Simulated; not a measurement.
## Cubic perovskite BaLiF3: band gap by level of theory

No measured value is used here.

| level (code) | value (eV) | cell (Å³/atom) |
|---|---|---|
| LDA+SOC | 6.51 (direct) | 12.75 |
| PBEsol | 6.62 | 12.41 |
| PBEsol+SOC | 6.57 (direct) | 12.41 |
| r²SCAN | 7.40 | 12.62 |
| r²SCAN+SOC | 7.36 (direct) | 12.62 |
| HSE06 | 8.73 | 12.77 |
| Hartree–Fock | 18.44 | 12.75 |
| G0W0@HSE06 | 11.31 | 12.75 |
| G0W0@HSE06+SOC | 11.26 | 12.75 |
| G0W0@PBEsol | 10.51 | 12.75 |
| G0W0@PBEsol+SOC | 10.46 | 12.75 |

Computed values are for a static lattice. Spin–orbit coupling is included only where a level's name says +SOC; with heavier elements it mostly lowers gaps and can invert bands.  PBEsol, PBEsol+SOC, r²SCAN, r²SCAN+SOC, HSE06: the relaxation could not lower the start's symmetry, so the cell can be a saddle point above a distorted one. G0W0@HSE06, G0W0@HSE06+SOC: GW on a hybrid start was not checked against another program. G0W0@HSE06+SOC, G0W0@PBEsol+SOC: spin–orbit coupling enters as the shift of the gap found with a semilocal functional. Values are at a fixed cell, not relaxed at this level and not confirmed as the measured one; PBEsol at the level's own relaxed cell; PBEsol+SOC at the level's own relaxed cell; r²SCAN at the level's own relaxed cell; r²SCAN+SOC at the level's own relaxed cell; HSE06 at the level's own equilibrium cell. Cutoffs and k meshes differ between the levels. The program's density-functional and Hartree–Fock values are scalar-relativistic unless marked +SOC, with PAW data made under PBE.

The program is a code for electronic structure.
